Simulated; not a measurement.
A periodic model of liquid or glassy (it is in mid-quench) alumina (Al32O48): The frame is taken from the quench, at a set temperature of 2175 K (mean kinetic temperature of the ramp that ends there 2336 K), run with the CHGNet potential and a short-range wall. O atoms were pushed apart under 1.9 Å during the dynamics, to hinder bonds among them. The volume is set by the preparation, not predicted. It is a model cell: composition and starting density were chosen by hand, and all elements were melted together. The stretch lasted under a few ps.

```xyz
80
Lattice="9.7754 0.0000 0.0000 0.0000 9.7754 0.0000 0.0000 0.0000 9.7754" Properties=species:S:1:pos:R:3 pbc="T T T"
Al     3.6893     2.7119     3.8219
Al     0.4079     4.9805     9.5755
Al     5.7139     6.7619     2.4190
Al     8.0060     3.5409     4.8116
Al     8.1494     2.5292     9.0472
Al     3.5943     0.3611     8.2018
Al     1.5043     8.8038     6.2081
Al     3.7019     9.0368     2.9205
Al     0.1111     5.6990     6.9184
Al     1.1164     7.6957     8.6411
Al     7.5099     6.7350     8.4816
Al     9.3077     9.6375     0.9762
Al     8.5250     8.4347     3.1098
Al     5.4419     1.0582     5.5862
Al     6.4639     5.4879     6.4502
Al     6.6804     0.8180     2.9611
Al     3.0263     4.7230     1.9765
Al     5.4487     4.4979     9.3972
Al     0.7704     2.7319     6.5491
Al     5.5865     3.2153     1.4784
Al     2.4224     0.6767     1.3268
Al     8.9276     0.4323     5.4361
Al     3.2615     3.0256     9.1718
Al     5.9705     8.9261     7.2918
Al     3.8776     3.6739     6.3179
Al     1.1605     6.7562     2.4214
Al     3.8766     7.7528     0.4551
Al     8.7363     9.7686     8.2015
Al     6.4946     7.6632     4.5168
Al     3.5109     6.4159     4.6192
Al     8.5245     4.6956     1.7879
Al     0.5493     2.4406     3.0156
O      6.2048     5.5700     8.3449
O      7.9435     9.2888     1.7993
O      8.0482     6.0032     6.3307
O      4.2505     3.7155     0.6110
O      4.5705     9.6504     6.4280
O      2.5135     8.8117     1.6788
O      9.0452     3.6978     0.2109
O      2.9869     8.1090     4.9765
O      6.4843     4.4822     4.8998
O      8.2474     0.9311     0.0244
O      5.6500     1.5220     1.7191
O      7.3426     7.0442     3.0955
O      5.9725     7.4689     6.1730
O      9.4469     3.9787     5.6452
O      8.7698     2.1386     7.1758
O      4.6231     6.2910     0.8691
O      2.1415     4.2996     9.7620
O      8.7852     3.3360     2.9397
O      0.3775     8.0938     3.0147
O      2.0133     6.4833     0.0544
O      4.8464     9.1511     8.9855
O      4.9560     6.8290     3.9200
O      5.5858     9.4221     3.8241
O      4.4882     3.9159     2.8883
O      9.1653     6.3174     8.7177
O      8.0555     8.4490     4.8569
O      6.6273     5.0422     1.7736
O      7.0240     1.8930     4.4080
O      0.6593     1.1370     1.6701
O      7.0301     0.4792     6.6091
O      2.2916     5.8883     3.2158
O      7.5890     8.3512     8.5723
O      2.3421     9.0409     7.9964
O      4.7655     8.3322     1.8027
O      0.9640     4.4619     7.5417
O      0.0960     0.0931     6.8487
O      9.7371     5.9430     1.3504
O      0.2871     1.3399     4.6369
O      0.0561     8.9678     9.2464
O      4.4573     2.3371     5.1700
O      4.1060     5.2651     5.8030
O      3.1725     1.3176     9.6452
O      2.3559     2.2770     6.8975
O      0.9158     7.2203     6.8270
O      3.2902     0.8723     2.9888
O      4.1148     3.7576     7.8836
O      6.6598     3.3215     9.4312
O      2.0326     3.3466     3.1806
```

The numbers are results of PBE, scalar-relativistic without spin-orbit coupling (plane waves to 420 eV, PAW), not measurements. Sampling: the zone centre alone; Fermi-Dirac width 0.1 eV; no spin polarisation.

Question: What static pressure (without the ions' kinetic part) does the frame have on this sampling and cutoff?

Answer: 4.30 GPa

Question: Give the forces on the atoms.

Answer: 
| atom | Fx | Fy | Fz |
|---|---|---|---|
| Al1 | -3.25 | -1.47 | -6.56 |
| Al2 | 3.30 | 0.16 | -2.05 |
| Al3 | 0.00 | -1.80 | -5.22 |
| Al4 | -1.66 | -0.45 | -1.26 |
| Al5 | 0.36 | -0.53 | -1.22 |
| Al6 | 1.45 | -1.49 | -1.60 |
| Al7 | 2.64 | -1.39 | 1.06 |
| Al8 | 3.04 | -1.32 | 4.26 |
| Al9 | -5.32 | 0.23 | -2.51 |
| Al10 | 1.20 | -0.98 | 0.79 |
| Al11 | 1.31 | -2.13 | -1.81 |
| Al12 | 2.08 | 3.22 | -1.86 |
| Al13 | -1.22 | -3.92 | 3.01 |
| Al14 | 5.07 | -2.54 | -1.72 |
| Al15 | -2.04 | 0.74 | -2.45 |
| Al16 | -1.83 | -0.23 | -1.09 |
| Al17 | 0.99 | -1.84 | -1.79 |
| Al18 | -1.08 | 3.31 | -2.18 |
| Al19 | -4.36 | 2.58 | 0.80 |
| Al20 | 3.20 | -1.00 | 4.22 |
| Al21 | -1.02 | 2.18 | 1.47 |
| Al22 | -5.57 | -0.72 | 1.54 |
| Al23 | -3.82 | 1.11 | -0.52 |
| Al24 | 0.40 | -1.14 | 1.44 |
| Al25 | -1.99 | -1.47 | -2.09 |
| Al26 | -1.90 | 1.74 | -3.81 |
| Al27 | -1.11 | 1.48 | -1.53 |
| Al28 | -3.10 | 1.30 | -0.13 |
| Al29 | -1.20 | 1.71 | 2.23 |
| Al30 | -1.38 | 0.58 | 1.62 |
| Al31 | -2.73 | -0.95 | -0.62 |
| Al32 | -0.69 | -1.97 | 1.11 |
| O33 | 0.81 | 2.02 | -2.33 |
| O34 | -3.16 | 0.88 | 3.51 |
| O35 | 3.04 | 0.83 | 2.70 |
| O36 | 0.17 | 0.17 | -0.22 |
| O37 | -2.19 | 1.73 | 2.57 |
| O38 | -1.73 | -3.03 | -2.64 |
| O39 | 0.68 | 1.31 | 1.29 |
| O40 | -2.51 | 0.77 | -0.52 |
| O41 | 0.91 | -0.20 | 2.25 |
| O42 | 0.37 | 1.78 | -3.29 |
| O43 | 1.56 | 0.54 | 1.20 |
| O44 | -0.06 | 0.24 | -1.03 |
| O45 | -0.17 | -1.12 | 1.94 |
| O46 | 1.49 | -0.24 | -1.54 |
| O47 | 0.72 | 0.67 | 3.04 |
| O48 | 0.55 | -4.06 | -0.09 |
| O49 | -1.45 | -2.31 | 2.96 |
| O50 | 0.20 | 1.05 | 0.51 |
| O51 | 0.32 | 0.96 | 0.14 |
| O52 | -0.27 | 5.05 | -0.68 |
| O53 | -0.05 | -1.80 | -0.72 |
| O54 | 1.15 | -0.11 | -0.71 |
| O55 | 0.90 | 0.69 | 1.80 |
| O56 | -0.60 | 0.60 | 0.10 |
| O57 | 2.14 | -1.33 | 0.10 |
| O58 | 3.12 | 4.24 | -0.41 |
| O59 | 1.22 | -1.72 | -1.08 |
| O60 | 0.97 | -1.04 | -0.25 |
| O61 | 1.11 | 0.23 | 0.31 |
| O62 | -0.47 | -0.62 | 0.23 |
| O63 | 3.09 | -1.01 | 0.97 |
| O64 | -2.27 | 3.16 | -1.78 |
| O65 | -2.37 | -2.00 | -1.59 |
| O66 | 2.97 | -0.15 | 0.95 |
| O67 | 1.40 | -2.12 | 2.46 |
| O68 | 1.94 | -2.51 | -1.79 |
| O69 | -0.47 | -1.46 | 2.35 |
| O70 | 1.56 | 1.93 | -2.41 |
| O71 | 2.74 | -1.59 | 2.02 |
| O72 | -0.09 | 1.81 | 3.78 |
| O73 | -1.37 | 0.22 | -0.62 |
| O74 | -0.58 | 0.98 | -0.36 |
| O75 | 2.21 | -0.50 | -0.24 |
| O76 | 0.83 | 1.19 | 0.10 |
| O77 | -1.06 | 4.78 | 0.18 |
| O78 | 3.44 | 0.12 | 4.70 |
| O79 | -1.32 | -1.62 | 0.76 |
| O80 | 0.81 | -0.35 | -0.17 |
(forces in eV/Å)
